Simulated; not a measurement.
A 16-atom cell of (Al,Nb)N started in the rock salt structure, site fractions Al 0.250, Nb 0.750, short-range order -0.11 in the first shell of the mixed sites (0 is random, a negative value favours unlike neighbours), space group C2/m at the end, an ordered arrangement, relaxed from a start without symmetry (P1). The mixed sublattice has 8 sites.

The mixing enthalpy is taken against the end members in the rock salt type (which need not be the stable form of AlN and NbN), relaxed in the same cell and mesh, with NbN held in the symmetric form, which may not be a minimum.

These are PBE (plane waves to 420 eV, PAW) values and carry that method's errors. Spin–orbit coupling is left out; the runs are not spin-polarised. Its k-point mesh 5×5×5, Fermi–Dirac width 0.05 eV.

| cell | energy at zero smearing (eV) |
|---|---|
| AlN | -7391.334 |
| NbN | -39505.712 |
| AlNb3N4 | -31476.432 |

**Question.** Work out the mixing enthalpy per mixed site and the interaction parameter Ω of a regular solution.

**Answer.** With x = 6/8 of the second end member, ΔH = [-31476.432 − 2/8 × (-7391.334) − 6/8 × (-39505.712)] / 8 = 86 meV against the separate end members. Ω = ΔH / x(1 − x) = 457 meV.
